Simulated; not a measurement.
Starting structure for the (115) surface of silicon, unpaired: 0 pairs of surface atoms bonded, H on every dangling bond (bottom of the slab: built like the top, H on every dangling bond, free).

```xyz
64
Lattice="7.7357 0.0000 0.0000 1.9339 10.0490 0.0000 0.0000 0.0000 31.0000" Properties=species:S:1:pos:R:3 pbc="T T T"
Si     0.7795     0.0000     9.4951
Si     3.0883     0.0000     9.4951
Si     3.8679     2.2331    10.2846
Si     7.7357     2.2331    10.2846
Si     2.7135     6.3272    10.5478
Si     5.0223     6.3272    10.5478
Si     5.8018     8.5603    11.3373
Si     1.9339     8.5603    11.3373
Si     1.9339     2.6053    11.6005
Si     5.8018     2.6053    11.6005
Si     5.8018     4.8384    12.3900
Si     1.9339     4.8384    12.3900
Si     3.8679     8.9325    12.6532
Si     7.7357     8.9325    12.6532
Si     5.8018     1.1166    13.4427
Si     1.9339     1.1166    13.4427
Si     3.8679     5.2106    13.7059
Si     7.7357     5.2106    13.7059
Si     7.7357     7.4437    14.4954
Si     3.8679     7.4437    14.4954
Si     3.8679     1.4887    14.7586
Si     7.7357     1.4887    14.7586
Si     7.7357     3.7219    15.5481
Si     3.8679     3.7219    15.5481
Si     5.8018     7.8159    15.8113
Si     1.9339     7.8159    15.8113
Si     0.0000     0.0000    16.6008
Si     3.8679     0.0000    16.6008
Si     5.8018     4.0940    16.8640
Si     1.9339     4.0940    16.8640
Si     1.9339     6.3272    17.6535
Si     5.8018     6.3272    17.6535
Si     5.8018     0.3722    17.9167
Si     1.9339     0.3722    17.9167
Si     1.9339     2.6053    18.7062
Si     5.8018     2.6053    18.7062
Si     7.7357     6.6994    18.9694
Si     3.8679     6.6994    18.9694
Si     3.8679     8.9325    19.7589
Si     7.7357     8.9325    19.7589
Si     7.7357     2.9775    20.0221
Si     3.8679     2.9775    20.0221
Si     3.8679     5.2106    20.8116
Si     7.7357     5.2106    20.8116
Si     1.9339     9.3047    21.0748
Si     5.8018     9.3047    21.0748
Si     3.8679     1.4887    21.8643
Si     7.7357     1.4887    21.8643
H      2.2517     9.7804     8.1150
H      5.4335     9.8121     8.0627
H      3.8114     3.2232     9.0932
H      7.6874     3.1719     9.1224
H      2.3547     6.0401     9.0929
H      5.4429     6.1392     9.1336
H      2.7966     5.4411    21.8422
H      4.9563     5.4482    21.7835
H      6.6511     5.5056    21.8610
H      1.0964     5.5202    21.8161
H      1.9936     8.3166    22.2567
H      5.8607     8.3462    22.1663
H      2.7837     1.7901    22.8348
H      4.9333     1.8042    22.8967
H      6.6650     1.8354    22.9373
H      1.0488     1.8331    22.8212
```

All values below come from PBE (plane waves to 420 eV, PAW).

Slab: 64 atoms, 14.9 Å thick at the start with caps and adatoms; k 4x3x1, smearing 0.025 eV, dipole-corrected; 8 atoms held, the rest relaxed; no symmetry held; no spin, no spin-orbit, no U. Held atoms (counted from 1): 21, 22, 23, 24, 25, 26, 27, 28.

Q: Which atoms move most when this structure relaxes, how far, and what energy is gained?

A: the energy falls by 1.90 eV; like top atoms buckled by 1.1 Å. It is one candidate, not shown to be the stable structure of the face. Moves over a fifth of the largest (Å, atoms counted from 1):

| atom | Δx | Δy | Δz |
|---|---|---|---|
| H62 | 0.72 | -0.26 | -0.92 |
| H56 | 0.71 | -0.21 | -0.88 |
| H58 | 0.70 | -0.29 | -0.87 |
| H64 | 0.73 | -0.29 | -0.81 |
| H55 | 0.83 | 0.14 | 0.21 |
| H61 | 0.81 | 0.06 | 0.28 |
| H57 | 0.82 | 0.06 | 0.21 |
| H63 | 0.78 | 0.00 | 0.19 |
| H53 | -0.24 | -0.05 | 0.25 |
| Si43 | 0.31 | -0.02 | -0.10 |
| Si44 | 0.31 | -0.03 | -0.07 |
| Si47 | 0.30 | -0.02 | -0.08 |
| Si48 | 0.30 | -0.03 | -0.06 |
| H50 | 0.16 | -0.13 | 0.21 |
| H54 | 0.13 | -0.13 | 0.18 |

Path of the relaxation:

| step | E − E_final (eV) | largest force component (eV/Å) |
|---|---|---|
| 1 | 1.898 | 1.382 |
| 3 | 0.525 | 0.077 |
| 5 | 0.471 | 0.185 |
| 7 | 0.335 | 0.393 |
| 8 | 0.241 | 0.287 |
| 10 | 0.096 | 0.297 |
| 12 | 0.001 | 0.020 |
| 15 | 0.000 | 0.006 |
